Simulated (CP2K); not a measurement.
Short convergence ladders for LaAlO₃ (P4mm, 5 atoms in the cell)

```
LaAlO3
1.0
    3.82905     0.00000     0.00000
    0.00000     3.82905     0.00000
    0.00000     0.00000     3.82905
La Al O
1 1 3
Direct
  0.00000   0.00000   0.01306
  0.50000   0.50000   0.50000
  0.50000   0.00000   0.50000
  0.00000   0.50000   0.50000
  0.50000   0.50000   0.00000
```

Base method: PBE, GPW, DZVP-MOLOPT-SR-GTH basis, GTH-PBE potentials (GTH_POTENTIALS) (CP2K).

Base settings: CUTOFF = 500 Ry; REL_CUTOFF = 60 Ry; SMEAR/METHOD = FERMI_DIRAC; ELECTRONIC_TEMPERATURE = 232.09 K; KPOINTS/SCHEME = MONKHORST-PACK 3 3 3; XC_FUNCTIONAL = PBE; La/BASIS_SET = DZVP-MOLOPT-SR-GTH-q11; La/POTENTIAL = GTH-PBE-q11; Al/BASIS_SET = DZVP-MOLOPT-SR-GTH-q3; Al/POTENTIAL = GTH-PBE-q3.

Core times come from one kind of shared machine, to one figure; runs under 30 s give none.

**The cutoff of the density grid**

The second cell is the first with its lattice scaled by 0.98.

The mesh stays at the base's, so the ladder's end is converged at best in this setting alone.

Only quantities that move along the ladder and can be compared are tabulated; the gap is left out on so coarse a mesh.

```tsv
CUTOFF	free energy less the last step's (meV/atom)	energy of the compressed cell less the first (meV/atom)	largest difference of a force vector from the last step's (eV/Å)
280 Ry	-5.57	18.88	0.067
350 Ry	0.98	18.71	0.021
500 Ry	-1.98	18.94	0.024
600 Ry	-0.92	18.85	0.016
750 Ry	-0.49	18.80	0.012
1000 Ry	0.03	18.62	0.021
1200 Ry	0.00	18.71	0.000
```

Coarsest CUTOFF that holds the forces within 0.01 eV/Å: not settled: the last two steps still differ by 0.021 eV/Å, over half the tolerance, so the ladder does not show it.

Coarsest CUTOFF that holds the energy of the compressed cell less the first within 0.2 meV/atom of the last step, with all finer ones: 600 Ry; the step before is off by 0.23 meV/atom.

Coarsest CUTOFF that holds the free energy within 5 meV/atom of the last step, with all finer ones: 350 Ry; the step before is off by 5.6 meV/atom.

The energy difference between the two cells stays within 1 meV/atom of the last step's from 280 Ry on, the total only from 600 Ry on: much of the error is common to both cells and cancels.

**The setting rel cutoff**

The second cell is the first with its lattice scaled by 0.98.

The mesh stays at the base's, so the ladder's end is converged at best in this setting alone.

Only quantities that move along the ladder and can be compared are tabulated; the gap is left out on so coarse a mesh.

```csv
REL_CUTOFF,free energy less the last step's (meV/atom),energy of the compressed cell less the first (meV/atom),pressure (GPa),largest difference of a force vector from the last step's (eV/Å),core time / last (rough)
30 Ry,-2.25,19.63,-1.24,0.011,0.5
40 Ry,0.04,18.92,-1.43,0.001,0.5
50 Ry,-0.01,18.94,-1.42,0.000,0.9
100 Ry,0.00,18.94,-1.42,0.000,1
```

Coarsest REL_CUTOFF that holds the energy of the compressed cell less the first within 0.2 meV/atom of the last step, with all finer ones: 40 Ry; the step before is off by 0.69 meV/atom.

Coarsest REL_CUTOFF that holds the forces within 0.01 eV/Å of the last step, with all finer ones: 40 Ry; the step before is off by 0.011 eV/Å.

Coarsest REL_CUTOFF that holds the pressure within 0.05 GPa of the last step, with all finer ones: 40 Ry; the step before is off by 0.19 GPa.

The energy difference between the two cells stays within 1 meV/atom of the last step's from 30 Ry on, the total only from 40 Ry on: much of the error is common to both cells and cancels.

On the base run: the starting cell has typed, rounded lattice constants, without a prior relaxation at this level. Its lattice was rescaled by up to half a per cent. One atom was moved a little off its site on purpose. Values carry the incompleteness of an atom-centred basis.

Left out of this page: 5 runs of the series unsound by tests on forces, stress, charge or solver warnings; 2 runs of the series outside the window shown, repeating another row's setting, or not comparable.
